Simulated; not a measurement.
Unnamed-code run on Li2S (Fm-3m, 3 atoms in the cell): self-consistent single point.

Level of theory: PBE (plane waves, PAW; the unnamed code).

The change in words: lattice scaled by 0.98. Reference geometry:
```
Li2S
1.0
    0.00000     2.83517     2.83517
    2.83517     0.00000     2.83517
    2.83517     2.83517     0.00000
Li S
2 1
Direct
  0.75000   0.75000   0.75000
  0.25000   0.25000   0.25000
  0.00000   0.00000   0.00000
```

Reference input (self-consistent single point, DFT, PBE, plane waves, default PAW files): kpoints.mp_grid.grid = 7 7 7; hamiltonian.xc = pbe; hamiltonian.pseudopotentials = {kind: paw} (the program's default PAW files); scf.occupations.method = fermi_dirac; scf.occupations.width = 0.02 eV. This run's input differs from it in these lines:

```diff
@@ -2,8 +2,8 @@
   lattice:
-    - [0.000000, 2.835170, 2.835170]
-    - [2.835170, 0.000000, 2.835170]
-    - [2.835170, 2.835170, 0.000000]
+    - [0.000000, 2.778467, 2.778467]
+    - [2.778467, 0.000000, 2.778467]
+    - [2.778467, 2.778467, 0.000000]
   atoms:
-    - { symbol: Li, position_ang: [4.252755, 4.252755, 4.252755] }
-    - { symbol: Li, position_ang: [1.417585, 1.417585, 1.417585] }
+    - { symbol: Li, position_ang: [4.167701, 4.167701, 4.167701] }
+    - { symbol: Li, position_ang: [1.389234, 1.389234, 1.389234] }
     - { symbol: S, position_ang: [0.000000, 0.000000, 0.000000] }
```

Log, with long lists cut:

```
SCF iter   1: F=—  HF=-1315.467789 eV  |F-HF|=—  |Δ(HF+E_count)|=         —  Δρ=3.11e-4  dr2=3.28e-5  ethr=1.77e-3  ⟨swp⟩=5.1  Hψ=1269  notcnv=0
all-band conjugate gradients solve this SCF's bands
preconditioner: auto → none
SCF iter   2: F=—  HF=-1315.467324 eV  |F-HF|=—  |Δ(HF+E_count)|=   4.65e-4  Δρ=3.64e-4  dr2=9.08e-5  ethr=2.73e-7  ⟨swp⟩=2.8  Hψ=572  notcnv=0
SCF iter   3: F=—  HF=-1315.467311 eV  |F-HF|=—  |Δ(HF+E_count)|=   1.23e-5  Δρ=1.82e-4  dr2=2.07e-5  ethr=2.73e-7  ⟨swp⟩=2.0  Hψ=262  notcnv=0
SCF iter   4: F=—  HF=-1315.467331 eV  |F-HF|=—  |Δ(HF+E_count)|=   1.93e-5  Δρ=7.14e-5  dr2=3.45e-6  ethr=1.72e-7  ⟨swp⟩=2.0  Hψ=279  notcnv=0
SCF iter   5: F=—  HF=-1315.467330 eV  |F-HF|=—  |Δ(HF+E_count)|=   8.73e-7  Δρ=3.07e-5  dr2=6.43e-7  ethr=2.88e-8  ⟨swp⟩=2.0  Hψ=267  notcnv=0
SCF iter   6: F=-1315.467330 eV  HF=-1315.467330 eV  |F-HF|=6.63e-8  |Δ(HF+E_count)|=   1.88e-7  Δρ=1.15e-5  dr2=8.85e-8  ethr=8.33e-10  ⟨swp⟩=2.4  Hψ=688  notcnv=0
SCF 1 converged in 6 iterations: F = -1315.467330 eV  dr2 = 8.85e-8
Free energy (F): -1315.467330 eV
Internal energy: -1315.467330 eV  (E = F + TS)
E sigma→0 (E₀):  -1315.467330 eV
Fermi energy:    4.629686 eV
--- Forces (eV/Å), atoms counted from 1 ---
  atom   1  Li    -0.00000000     0.00000000     0.00000000
   [... zero for the other atoms too ...]
--- Stress (GPa, compression-positive) ---
        3.757631       0.000000       0.000000
       -0.000000       3.757631      -0.000000
       -0.000000       0.000000       3.757631
  P = ⅓ Tr σ = 3.7576 GPa (37.576 kbar)
  The stress holds the Pulay correction. Without it, at fixed plane waves, as pw.x and ABINIT print it: P = 3.7549 GPa
```

The run converged in 6 iterations. Against the reference run the free energy rises by 12.3 meV/atom, the pressure goes from 0.79 to 3.76 GPa and the gap on the mesh goes from 3.531 to 3.493 eV.

The starting cell comes from a database of computed structures (which also holds hypothetical and non-ambient phases and stackings), without a prior relaxation at this level. For this run, on top of that: lattice scaled by 0.98. With a pressure of about 4 GPa the cell is away from its equilibrium volume at this level. The unnamed code's pressure includes its estimate of the finite-basis (Pulay) stress.

Keys are those of the unnamed code.
